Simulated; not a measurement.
Start of a relaxation of (ZnTe)7/(HgS)7 zinc blende (110) superlattice on ZnTe (HgS held in this type, which need not be the stable form):

```xyz
28
Lattice="4.3699 0.0000 0.0000 0.0000 6.1800 0.0000 0.0000 0.0000 29.8742" Properties=species:S:1:pos:R:3 pbc="T T T"
Zn     0.0000     0.0000     0.0000
Te     2.1850     1.5450     0.0000
Zn     2.1850     3.0900     2.1850
Te     0.0000     4.6350     2.1850
Zn     0.0000     0.0000     4.3699
Te     2.1850     1.5450     4.3699
Zn     2.1850     3.0900     6.5549
Te     0.0000     4.6350     6.5549
Zn     0.0000     0.0000     8.7398
Te     2.1850     1.5450     8.7398
Zn     2.1850     3.0900    10.9248
Te     0.0000     4.6350    10.9248
Zn     0.0000     0.0000    13.1098
Te     2.1850     1.5450    13.1098
Hg     2.1850     3.0900    15.2436
S      0.0000     4.6350    15.2436
Hg     0.0000     0.0000    17.3264
S      2.1850     1.5450    17.3264
Hg     2.1850     3.0900    19.4092
S      0.0000     4.6350    19.4092
Hg     0.0000     0.0000    21.4920
S      2.1850     1.5450    21.4920
Hg     2.1850     3.0900    23.5748
S      0.0000     4.6350    23.5748
Hg     0.0000     0.0000    25.6576
S      2.1850     1.5450    25.6576
Hg     2.1850     3.0900    27.7403
S      0.0000     4.6350    27.7403
```

Level of theory: PBE (plane waves to 420 eV, PAW). Scalar-relativistic, without spin–orbit coupling. Its k-point mesh 7×5×1, Fermi–Dirac width 0.01 eV.

Held fixed: cell quantities a, b, angles; free forces relaxed under 0.02 eV/Å.

What does it relax into, and how much energy is released?

The energy falls by 0.604 eV, and the end has space group Pmm2, which the start had and the run cannot lower.

```xyz
28
Lattice="4.3699 0.0000 0.0000 0.0000 6.1800 0.0000 0.0000 0.0000 29.6528" Properties=species:S:1:pos:R:3 pbc="T T T"
Zn     0.0000    -0.1861    -0.1483
Te     2.1850     1.3675     0.0083
Zn     2.1850     2.9264     2.1663
Te     0.0000     4.4781     2.1007
Zn     0.0000    -0.1747     4.3008
Te     2.1850     1.3758     4.3345
Zn     2.1850     2.9249     6.5063
Te     0.0000     4.4738     6.5063
Zn     0.0000    -0.1747     8.7118
Te     2.1850     1.3758     8.6781
Zn     2.1850     2.9264    10.8463
Te     0.0000     4.4781    10.9119
Zn     0.0000    -0.1861    13.1609
Te     2.1850     1.3675    13.0043
Hg     2.1850     3.2488    15.1340
S      0.0000     4.7453    15.1367
Hg     0.0000     0.2324    17.2039
S      2.1850     1.6804    17.2388
Hg     2.1850     3.3203    19.2895
S      0.0000     4.7809    19.2619
Hg     0.0000     0.2176    21.3327
S      2.1850     1.6835    21.3327
Hg     2.1850     3.3203    23.3759
S      0.0000     4.7809    23.4035
Hg     0.0000     0.2324    25.4614
S      2.1850     1.6804    25.4265
Hg     2.1850     3.2488    27.5313
S      0.0000     4.7453    27.5287
```
